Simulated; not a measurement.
Start from PbTiO3 (space group P4mm, No. 99).

PbTiO3 has the tetragonal space group P4mm (No. 99), Pearson symbol tP5. Cell: a = b = 3.8391 Å, c = 4.7815 Å, α = β = γ = 90.00°. Ti on 1b is coordinated by 1 O at 1.740 Å and 4 O at 1.992 Å. Pb on 1a has 4 O at 2.484 Å. O1 on 1b sees 1 Ti at 1.740 Å. O2 on 2c is surrounded by 2 Ti at 1.992 Å and 2 Pb at 2.484 Å. (Neighbours: up to the widest gap in distance over summed covalent radii, below 1.35, at either atom; cation-cation and far metal-metal contacts left out.)

Calculations: DFT with PBE, PAW potentials and a 420 eV plane-wave cutoff, spin-orbit coupling left out.

Base values:

- Lattice parameter a = 3.839 Å
- Valley order = Z (0, 0, 1/2) 1.97 eV; M (1/2, 1/2, 0) 2.82 eV; X (0, 1/2, 0) 2.89 eV; A (1/2, 1/2, 1/2) 2.98 eV

It is then changed as follows: hydrostatic tension (pressure −1 GPa).

**Question.** How does this affect the lattice parameter a and valley order?

**Answer.** The lattice parameter a increases by 0.002 Å, from 3.839 Å to 3.841 Å; the valley order (the lowest conduction-band minima on the path, energy above the VBM, named in the base's zone) becomes Z (0, 0, 1/2) 2.02 eV; M (1/2, 1/2, 0) 2.83 eV; X (0, 1/2, 0) 2.87 eV; A (1/2, 1/2, 1/2) 2.98 eV (base: Z (0, 0, 1/2) 1.97 eV; M (1/2, 1/2, 0) 2.82 eV; X (0, 1/2, 0) 2.89 eV; A (1/2, 1/2, 1/2) 2.98 eV).

With Pb present, leaving out spin-orbit coupling can change the band edges. Load acts through the strain it causes; cell and atoms are relaxed under it. Stability against distortions was not tested. All final runs are without spin polarisation.
